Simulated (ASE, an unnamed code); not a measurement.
One thermal frame of LaB6 (CaB6 type), cell La8B48, with the crystal as the starting point [in the CHGNet run: it stayed crystalline; mean temperature 2260 K (target 2240 K); density 4.41 g/cm³, volume +7 % from the start crystal's], 2240 K, computed in the unnamed code (plane waves, PAW) at several levels on the same positions and k-sampling (one point, (1/4, 1/4, 1/4)); no spin polarisation or spin-orbit coupling.

The frame comes from MD with CHGNet (ASE). The base level is PBE (cutoff 420 eV), whose static pressure on this k-sampling is 0.6 GPa. On the run's last frame a denser k-mesh moved the forces by 0.068 eV/Å rms, the static pressure by 0.03 GPa and the free energy by 1 meV/atom, which is about how far such values are converged. CHGNet's forces on these frames are only 0.85 times the DFT ones, so the atoms are displaced more than DFT's own dynamics would at this temperature. That check is the base level's. Differences between levels on one k-sampling err less than the absolute values. Cutoffs of the other levels: 500 eV for r2SCAN, the files' default (420 eV for most) otherwise. Volume per atom 10.97 Å³.

| level | static pressure less the base's (GPa) | rms force change from the base (eV/Å) | cost |
|---|---|---|---|
| PBE | 0 | 0 | (base) |
| r2SCAN | -0.3 | (withheld) | very roughly 60 core-seconds |

Complete the blanks.


- r2SCAN, rms force change from the base (eV/Å): 0.08

The unnamed code is a program for electronic structure.
